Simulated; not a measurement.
YN under load (space group I4/mmm), r2SCAN, rigid bands. Condition of this run: biaxial stress in (001) of -9 GPa (compression positive) (the target of the relaxation). Band gap 0.42 eV, N_c = 4.80e18 cm⁻³ and N_v = 1.33e19 cm⁻³ at 300 K, conductivity masses along y (a = (0.00, 2.49, 2.40) Å; b = (2.49, 0.00, 2.40) Å; c = (2.49, 2.49, 0.00) Å) of 0.172 mₑ (electrons) and 1.25 mₑ (holes). Take k_BT = 0.02585 eV.

**Question.** What built-in voltage has an abrupt junction with N_A = 1e16 and N_D = 1e17 cm⁻³, all dopants ionised?

**Answer.** V_bi = E_g/e − (k_BT/e) ln(N_c N_v/(N_A N_D)) = 0.42 − 0.02585 × 11.06 = 0.13 V, for the computed gap.

**Question.** What thermal injection velocity √(2k_BT/πm) limits a ballistic channel along the direction named?

**Answer.** 1.30e7 cm/s for electrons and 4.81e6 cm/s for holes, a ratio of √(m_h/m_e) = 2.70, for dilute carriers.

**Question.** A film of it is 5 nm thick, with its normal along the direction named. Estimate the confinement energies in an infinite well.

**Answer.** ħ²π²/(2m t²) = 0.376 eV·nm²/(m/mₑ × t²) gives 87.4 meV for electrons and 12.0 meV for holes, so the gap would widen to about 0.52 eV. Finite barriers and nonparabolic bands lower this, and with several valleys or bands the heaviest mass along the normal sets the lowest level, not this average.

Rigid bands with the computed gap; masses take one relaxation time for all states. Spin-orbit coupling is left out; where it splits the top of the valence band, N_v and the p-type Seebeck coefficient come out somewhat high without it. Geometry: cell and atoms relaxed with PBEsol.
